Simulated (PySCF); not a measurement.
PySCF 2.14.0, WB97X/def2-svpd: Mg(Br)(SeH) ([SeH][Mg][Br]), 4 atoms. The geometry is a generated start, not checked to be a minimum at this level.

```
Property                                   Value
-------------------  ---------------------------
task                                      energy
method                                     wb97x
basis                                  def2-svpd
two-electron scheme  exact four-centre integrals
mf.init_guess                    minao (default)
mf.DIIS                          CDIIS (default)
mf.diis_space                        8 (default)
mf.grids.level                       3 (default)
basis functions                              111
grid points                                69240
```

```xyz
4

Mg     0.5717    -0.5896     0.0091
Br     2.3806    -1.2368    -1.3539
Se    -1.0824     1.1541     0.1227
H     -1.8699     0.6723     1.2221
```

The reference run uses exact four-centre integrals. One run each, on a shared machine, so no times are given.

Settings tried, all else as in the reference:
- mol.max_memory = 200 MB, mf.direct_scf_tol = 1e-10
- mol.max_memory = 200 MB, mf.direct_scf_tol = 1e-11
- mol.max_memory = 200 MB, mf.direct_scf_tol = 1e-08, mf.conv_tol = 1e-06 Hartree
- mol.max_memory = 200 MB, mf.direct_scf_tol = 1e-09
- mol.max_memory = 200 MB, mf.direct_scf_tol = 1e-07, mf.conv_tol = 1e-06 Hartree

Q: Sort the settings: which keep to the reference within 1.0 meV/atom in energy, and which don't?

A: Within it: mol.max_memory = 200 MB, mf.direct_scf_tol = 1e-11; mol.max_memory = 200 MB, mf.direct_scf_tol = 1e-10; mol.max_memory = 200 MB, mf.direct_scf_tol = 1e-09; mol.max_memory = 200 MB, mf.direct_scf_tol = 1e-08, mf.conv_tol = 1e-06 Hartree; mol.max_memory = 200 MB, mf.direct_scf_tol = 1e-07, mf.conv_tol = 1e-06 Hartree. No setting lies outside.

```csv
setting,energy against the reference
"mol.max_memory = 200 MB, mf.direct_scf_tol = 1e-11",under 0.001 meV/atom
"mol.max_memory = 200 MB, mf.direct_scf_tol = 1e-10",under 0.001 meV/atom
"mol.max_memory = 200 MB, mf.direct_scf_tol = 1e-09",under 0.001 meV/atom
"mol.max_memory = 200 MB, mf.direct_scf_tol = 1e-08, mf.conv_tol = 1e-06 Hartree",+0.0043 meV/atom
"mol.max_memory = 200 MB, mf.direct_scf_tol = 1e-07, mf.conv_tol = 1e-06 Hartree",+0.035 meV/atom
```

Total energies are compared; such shifts often cancel in part in energy differences. The small max_memory forces a direct SCF, where direct_scf_tol acts; the reference holds its integrals in memory. Also tried and not ranked: mol.max_memory = 200 MB, mf.direct_scf_tol = 1e-08 (ended without SCF convergence in 50 cycles); mol.max_memory = 200 MB, mf.direct_scf_tol = 1e-12 (same energy as a listed run); mol.max_memory = 200 MB (same energy as a listed run); mol.max_memory = 200 MB, mf.direct_scf_tol = 1e-06, mf.conv_tol = 1e-06 Hartree (ended without SCF convergence in 50 cycles). The tolerance is a choice made for this comparison.
